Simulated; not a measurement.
A calculation on antifluorite Na2Te returned lattice constant a 7.279 Å, bulk modulus 20.6 GPa, band gap 2.44 eV.

### Question
Which level of theory produced these numbers?
A) HSE06
B) PBEsol+SOC
C) PBE0
D) r²SCAN+SOC

### Answer
D, r²SCAN+SOC

The others give: HSE06 7.287 Å, 20.3 GPa, 2.87 eV; PBEsol+SOC 7.249 Å, 20.1 GPa, 1.78 eV; PBE0 7.287 Å, 20.4 GPa, 3.50 eV.

Unless a cell is named, each level is at its own relaxed cell (HSE06 32.25, PBE0 32.24, PBEsol+SOC 31.74, r²SCAN+SOC 32.14 Å³/atom).

Levels without +SOC have no spin–orbit coupling; where heavier elements are present it shifts gaps, mostly down, and can invert bands. Density-functional gaps are differences of (generalised) Kohn–Sham levels.

The program's density-functional and Hartree–Fock values are scalar-relativistic unless marked +SOC, with PAW data made under PBE.
